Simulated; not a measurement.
Consider the following.

```xyz
4
Lattice="3.5317 0.0000 0.0000 0.0000 3.5317 0.0000 0.0000 0.0000 6.1118" Properties=species:S:1:pos:R:3 pbc="T T T"
Pt     1.7658     0.0000     3.0559
Pt     0.0000     1.7658     0.0000
S      0.0000     0.0000     4.5838
S      0.0000     0.0000     1.5279
```

Method: PBE, rigid bands (plane waves, PAW, scalar-relativistic). Condition of this run: functional PBE, cell relaxed with it. Cell: cell and atoms relaxed with PBE.

Problem. Predict the electron conductivity mass (n e² τ/σ) at 300 K, by direction if it differs.

Solution. 1.10 (x), 1.10 (y), 0.76 (z) mₑ.

Problem. And the band gap?

Solution. 0.41 eV at this level; semilocal functionals usually fall short of the measured gap.

Rigid bands, one relaxation time for all states, no polarons. Spin-orbit coupling is left out; with an element as heavy as platinum it can change both the gap and the masses.

Formula and space group known from diffraction (Crystallography Open Database), not checked to be the room-temperature form: PtS (P4_2/mmc).
